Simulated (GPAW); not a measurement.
**Several settings converged on Ir (Fm-3m, 1 atom in the cell)**

```
Ir
1.0
    0.00000     1.91040     1.91040
    1.91040     0.00000     1.91040
    1.91040     1.91040     0.00000
Ir
1
Cartesian
  0.00000   0.00000   0.00000
```

Base method: PBE, real-space grid, GPAW PAW datasets PBE (gpaw-data 1.0.1) (GPAW).

Base settings: mode = fd; h = 0.18 Å; xc = PBE; kpts = 7 7 7; mesh shift (steps) = 0 0 0; occupations.name = methfessel-paxton; occupations.width = 0.1 eV; occupations.order = 0; nbands = -5; symmetry.symmorphic = false.

Core times come from one kind of shared machine, to one figure; runs under 30 s give none.

**Shifted k-point meshes**

In this ladder: kpts_shift = 0.5 0.5 0.5.

Only quantities that move along the ladder and can be compared are tabulated.

| kpts | free energy less the last step's (meV/atom) | core time / last (rough) |
|---|---|---|
| 3 3 3 | 98.94 | – |
| 5 5 5 | 1.02 | – |
| 7 7 7 | 12.19 | – |
| 9 9 9 | 0.78 | 0.1 |
| 11 11 11 | 3.05 | 0.2 |
| 17 17 17 | 0.00 | 1 |

Coarsest kpts that holds the free energy within 5 meV/atom: not settled: the last two steps still differ by 3.1 meV/atom, over half the tolerance, so the ladder does not show it.

**The width of Fermi-Dirac smearing**

In this ladder: kpts = 12 12 12; occupations.name = fermi-dirac; occupations.order = default.

Narrow widths need finer meshes than wide ones, so the last steps can hold mesh noise.

Only quantities that move along the ladder and can be compared are tabulated; pressure and forces are left out, as mesh noise rules them at narrow widths.

| occupations.width | free energy less the last step's (meV/atom) | energy extrapolated to zero width less the last step's (meV/atom) |
|---|---|---|
| 1 eV | -1462.31 | -71.13 |
| 0.5 eV | -361.84 | 14.99 |
| 0.3 eV | -112.59 | 16.10 |
| 0.1 eV | 0.00 | 0.00 |

Widest occupations.width that holds the free energy within 5 meV/atom: not settled: the last two steps still differ by 110 meV/atom, over half the tolerance, so the ladder does not show it.

Widest occupations.width that holds the energy extrapolated to zero width within 2 meV/atom: not settled: the last two steps still differ by 16 meV/atom, over half the tolerance, so the ladder does not show it.

The extrapolation to zero width removes most of the smearing's effect on the energy.

**The mesh under tetrahedron occupations**

In this ladder: occupations.name = improved-tetrahedron-method; occupations.width = default; occupations.order = default.

Only quantities that move along the ladder and can be compared are tabulated.

| kpts | free energy less the last step's (meV/atom) | core time / last (rough) |
|---|---|---|
| 6 6 6 | 64.71 | – |
| 8 8 8 | 43.46 | – |
| 9 9 9 | 5.06 | – |
| 14 14 14 | 3.55 | 0.2 |
| 22 22 22 | 1.29 | 0.5 |
| 28 28 28 | 0.00 | 1 |

Coarsest kpts that holds the free energy within 2 meV/atom: not settled: the last two steps still differ by 1.3 meV/atom, over half the tolerance, so the ladder does not show it.

On the base run: the starting cell has typed, rounded lattice constants, without a prior relaxation at this level. Its lattice was rescaled by up to half a per cent. Spin polarisation is off. Without a gap this mesh is coarse (it stands for a supercell whose shortest vector is 19 Å).

Left out of this page: 2 runs of the series outside the window shown, repeating another row's setting, or not comparable.
